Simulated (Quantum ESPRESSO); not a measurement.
**Quantum ESPRESSO run on YCoSi2 (Cmcm, 8 atoms in the cell): self-consistent single point**

Computed with PBEsol, PSlibrary PAW (PBE) pseudopotentials (plane waves; Quantum ESPRESSO).

Input:

```fortran
&control
   calculation = 'scf'
   prefix = 'pwscf'
   outdir = './tmp'
   pseudo_dir = './'
   verbosity = 'high'
   tprnfor = .true.
   tstress = .true.
/
&system
   ibrav = 0
   nat = 8
   ntyp = 3
   ecutwfc = 50
   ecutrho = 350
   occupations = 'smearing'
   smearing = 'mp'
   degauss = 0.019992
   input_dft = 'pbesol'
/
&electrons
   conv_thr = 1e-10
/
ATOMIC_SPECIES
Y     88.9058  Y.pbe-spn-kjpaw_psl.1.0.0.UPF
Co    58.9332  Co.pbe-n-kjpaw_psl.1.0.0.UPF
Si    28.0850  Si.pbe-n-kjpaw_psl.1.0.0.UPF
CELL_PARAMETERS angstrom
   2.015502000    -8.107340000     0.000000000
   2.015502000     8.107340000     0.000000000
   0.000000000     0.000000000     3.961683000
ATOMIC_POSITIONS angstrom
Y     2.015502000   -6.353560211    0.990420750
Y     2.015502000    6.353560211    2.971262250
Co    2.015502000   -2.910535060    0.990420750
Co    2.015502000    2.910535060    2.971262250
Si    2.015502000   -0.701933497    0.990420750
Si    2.015502000    0.701933497    2.971262250
Si    2.015502000    4.050751358    0.990420750
Si    2.015502000   -4.050751358    2.971262250
K_POINTS automatic
5 5 5  1 1 1
```

Log, with long lists cut:

```
     file Y.pbe-spn-kjpaw_psl.1.0.0.UPF: wavefunction(s)  4S 4P renormalized
     file Co.pbe-n-kjpaw_psl.1.0.0.UPF: wavefunction(s)  4S 3D renormalized
     file Si.pbe-n-kjpaw_psl.1.0.0.UPF: wavefunction(s)  3S 3P renormalized

     Message from routine setup:
     using ibrav=0 with symmetry is DISCOURAGED, use correct ibrav instead
     G-vector sticks info
     --------------------
     sticks:   dense  smooth     PW     G-vecs:    dense   smooth      PW
     Sum        3237    1853    595                96581    41657    7581

     bravais-lattice index     =            0
     lattice parameter (alat)  =      15.7870  a.u.
     unit-cell volume          =     873.7113 (a.u.)^3
     number of atoms/cell      =            8
     number of atomic types    =            3
     number of electrons       =        56.00
     number of Kohn-Sham states=           34
     kinetic-energy cutoff     =      50.0000  Ry
     charge density cutoff     =     350.0000  Ry
     scf convergence threshold =      1.0E-10
     mixing beta               =       0.7000
     number of iterations used =            8  plain     mixing
     Exchange-correlation= PBESOL
                           (   1   4  10   8   0   0   0)

     crystal axes: (cart. coord. in units of alat)
               a(1) = (   0.241259  -0.970461   0.000000 )
               a(2) = (   0.241259   0.970461   0.000000 )
               a(3) = (   0.000000   0.000000   0.474219 )

     reciprocal axes: (cart. coord. in units 2 pi/alat)
               b(1) = (  2.072465 -0.515219  0.000000 )
               b(2) = (  2.072465  0.515219 -0.000000 )
               b(3) = ( -0.000000  0.000000  2.108728 )

     ./Y.pbe-spn-kjpaw_psl.1.0.0.UPF
     Pseudo is Projector augmented-wave + core cor, Zval = 11.0
     Shape of augmentation charge: PSQ
     Using radial grid of 1223 points,  6 beta functions with:
     Q(r) pseudized with 0 coefficients

   [... lines left out ...]
         1        Y      tau(   1) = (  0.8918400  0.1081600  0.2500000  )
         2        Y      tau(   2) = (  0.1081600  0.8918400  0.7500000  )
         3        Co     tau(   3) = (  0.6795000  0.3205000  0.2500000  )
         4        Co     tau(   4) = (  0.3205000  0.6795000  0.7500000  )
         5        Si     tau(   5) = (  0.5432900  0.4567100  0.2500000  )
         6        Si     tau(   6) = (  0.4567100  0.5432900  0.7500000  )
         7        Si     tau(   7) = (  0.2501800  0.7498200  0.2500000  )
         8        Si     tau(   8) = (  0.7498200  0.2501800  0.7500000  )

     number of k points=    27  Methfessel-Paxton smearing, width (Ry)=  0.0200
                       cart. coord. in units 2pi/alat
        k(    1) = (   0.4144929   0.0000000   0.2108728), wk =   0.0640000
        k(    2) = (   0.4144929   0.0000000   0.6326185), wk =   0.0640000
        k(    3) = (   0.4144929   0.0000000  -1.0543642), wk =   0.0320000
   [... 24 lines left out ...]

     Dense  grid:    96581 G-vectors     FFT dimensions: (  96,  96,  48)

     Smooth grid:    41657 G-vectors     FFT dimensions: (  72,  72,  36)

     Initial potential from superposition of free atoms

     starting charge      55.9893, renormalised to      56.0000
     Self-consistent Calculation

     iteration #  1     ecut=    50.00 Ry     beta= 0.70
     Davidson diagonalization with overlap

---- Real-time Memory Report at c_bands before calling an iterative solver
           372 MiB given to the printing process from OS
           169 MiB allocation reported by mallinfo(arena+hblkhd)
------------------
     ethr =  1.00E-02,  avg # of iterations =  2.4

     total energy              =   -1057.71895315 Ry
     estimated scf accuracy    <       2.66393834 Ry

     iteration #  2     ecut=    50.00 Ry     beta= 0.70
     Davidson diagonalization with overlap

---- Real-time Memory Report at c_bands before calling an iterative solver
           467 MiB given to the printing process from OS
           194 MiB allocation reported by mallinfo(arena+hblkhd)
------------------
     ethr =  4.76E-03,  avg # of iterations =  8.7

     total energy              =   -1051.89606048 Ry
     estimated scf accuracy    <     150.10797024 Ry

     iteration #  3     ecut=    50.00 Ry     beta= 0.70
   [... lines left out ...]
------------------
     ethr =  4.76E-03,  avg # of iterations =  8.8

     total energy              =   -1059.50360585 Ry
     estimated scf accuracy    <       3.20596107 Ry

   [... 11 blocks of this kind left out ...]

     iteration # 15     ecut=    50.00 Ry     beta= 0.70
     Davidson diagonalization with overlap

---- Real-time Memory Report at c_bands before calling an iterative solver
           489 MiB given to the printing process from OS
           205 MiB allocation reported by mallinfo(arena+hblkhd)
------------------
     ethr =  2.17E-11,  avg # of iterations =  3.0

     total energy              =   -1059.78480471 Ry
     estimated scf accuracy    <          5.4E-10 Ry

     iteration # 16     ecut=    50.00 Ry     beta= 0.70
     Davidson diagonalization with overlap

---- Real-time Memory Report at c_bands before calling an iterative solver
           490 MiB given to the printing process from OS
           205 MiB allocation reported by mallinfo(arena+hblkhd)
------------------
     ethr =  9.55E-13,  avg # of iterations =  5.1
     End of self-consistent calculation

          k = 0.4145 0.0000 0.2109 (  5235 PWs)   bands (ev):

   -30.3963 -30.3908 -10.6131 -10.5114 -10.4901 -10.4715 -10.4122 -10.3928
     0.7372   1.8147   4.8429   5.2397   7.3090   7.4517   8.2439   8.2574
     8.7725   8.8023   9.0118   9.4404   9.9762  10.1861  10.1931  10.4545
    10.4785  11.2588  11.6306  12.0956  12.2380  12.4465  13.0235  13.8109
    13.9215  14.5687

     occupation numbers
     1.0000   1.0000   1.0000   1.0000   1.0000   1.0000   1.0000   1.0000
     1.0000   1.0000   1.0000   1.0000   1.0000   1.0000   1.0000   1.0000
     1.0000   1.0000   1.0000   1.0000   1.0000   1.0000   1.0000   1.0000
     1.0000   1.0355   0.3820  -0.0126  -0.0020  -0.0000  -0.0000  -0.0000
    -0.0000  -0.0000

          k = 0.4145 0.0000 0.6326 (  5205 PWs)   bands (ev):

   -30.3914 -30.3880 -10.5856 -10.5318 -10.4821 -10.4795 -10.4705 -10.4637
     1.4605   2.3966   4.4016   4.7846   6.5390   6.9369   8.3615   8.3954
     8.6220   8.7743   9.1735   9.1920   9.7613   9.8209  10.2886  10.5704
    10.5809  10.7120  11.2218  11.7460  11.7841  11.9854  13.7208  13.9064
    14.4384  14.5872

     occupation numbers
     1.0000   1.0000   1.0000   1.0000   1.0000   1.0000   1.0000   1.0000
     1.0000   1.0000   1.0000   1.0000   1.0000   1.0000   1.0000   1.0000
     1.0000   1.0000   1.0000   1.0000   1.0000   1.0000   1.0000   1.0000
     1.0000   1.0000   1.0331   0.0963   0.0384  -0.0300  -0.0000  -0.0000
    -0.0000  -0.0000

   [... 25 blocks of this kind left out ...]

     the Fermi energy is    11.5923 ev

!    total energy              =   -1059.78480471 Ry
     estimated scf accuracy    <          5.9E-11 Ry
     smearing contrib. (-TS)   =      -0.00045691 Ry
     internal energy E=F+TS    =   -1059.78434780 Ry

     The total energy is F=E-TS. E is the sum of the following terms:
     one-electron contribution =     -53.29345288 Ry
     hartree contribution      =      71.90133627 Ry
     xc contribution           =    -124.97947712 Ry
     ewald contribution        =    -251.67987529 Ry
     one-center paw contrib.   =    -701.73287878 Ry
      -> PAW hartree energy AE =     232.26049931 Ry
      -> PAW hartree energy PS =    -231.35748340 Ry
      -> PAW xc energy AE      =    -821.78815561 Ry
      -> PAW xc energy PS      =     119.15226092 Ry
      -> total E_H with PAW    =      72.80435218 Ry
      -> total E_XC with PAW   =    -827.61537181 Ry

     convergence has been achieved in  16 iterations

     Forces acting on atoms (cartesian axes, Ry/au):

     atom    1 type  1   force =     0.00000000    0.00310436   -0.00000000
     atom    2 type  1   force =     0.00000000   -0.00310436    0.00000000
     atom    3 type  2   force =     0.00000000    0.00070266    0.00000000
     atom    4 type  2   force =     0.00000000   -0.00070266    0.00000000
     atom    5 type  3   force =     0.00000000   -0.00453061    0.00000000
     atom    6 type  3   force =     0.00000000    0.00453061    0.00000000
     atom    7 type  3   force =     0.00000000   -0.00086116    0.00000000
     atom    8 type  3   force =     0.00000000    0.00086116    0.00000000

     Total force =     0.007924     Total SCF correction =     0.000006

          total   stress  (Ry/bohr**3)                   (kbar)     P=      -31.69
  -0.00021799   0.00000000   0.00000000          -32.07        0.00        0.00
   0.00000000  -0.00021515   0.00000000            0.00      -31.65        0.00
   0.00000000   0.00000000  -0.00021316            0.00        0.00      -31.36

   JOB DONE.
```

The run converged in 16 iterations.

The starting cell comes from a database of computed structures (which also holds hypothetical and non-ambient phases and stackings), without a prior relaxation at this level. Its lattice was rescaled by a random factor within 2.5 % of one. Spin polarisation is off. With a pressure of about -3 GPa the cell is away from its equilibrium volume at this level.

Cost on one core of a shared machine: roughly 7 min.
